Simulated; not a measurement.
Starting structure for a constructed model of the (111) surface of fcc Au, a layer of W in place of the second plane (bottom of the slab: a bare face, its two planes held).

```
CELL_PARAMETERS angstrom
      2.93959     0.00000     0.00000
     -1.46980     2.54576     0.00000
      0.00000     0.00000    28.50000
ATOMIC_POSITIONS crystal
  Au 0.33333 0.66667 0.28399
  Au 0.66667 0.33333 0.36820
  Au 0.00000 0.00000 0.45242
  Au 0.33333 0.66667 0.53663
  W  0.66667 0.33333 0.62632
  Au 0.00000 0.00000 0.71601
```

Calculation: PBE (plane waves to 420 eV, PAW).

Set-up: 6 atoms, 12.3 Å thick at the start; mesh 15x15x1; 0.1 eV smearing; dipole correction on; 2 atoms held, the rest relaxed; symmetry of the start imposed; no spin, no spin-orbit, no U. Held atoms (counted from 1): 1, 2.

Task: Which atoms move most when this structure relaxes, how far, and what energy is gained?

Result: the energy falls by 0.40 eV. It is one candidate, not shown to be the stable structure of the face. Moves over a fifth of the largest (Å, atoms counted from 1):

```
atom    Δx    Δy     Δz
----  ----  ----  -----
Au6   0.00  0.00  -0.56
W5    0.00  0.00  -0.28
```

Path of the relaxation:

| step | E − E_final (eV) | largest force component (eV/Å) |
|---|---|---|
| 1 | 0.397 | 1.176 |
| 2 | 0.090 | 0.579 |
| 3 | 0.020 | 0.198 |
| 4 | 0.000 | 0.033 |
| 5 | 0.000 | 0.003 |
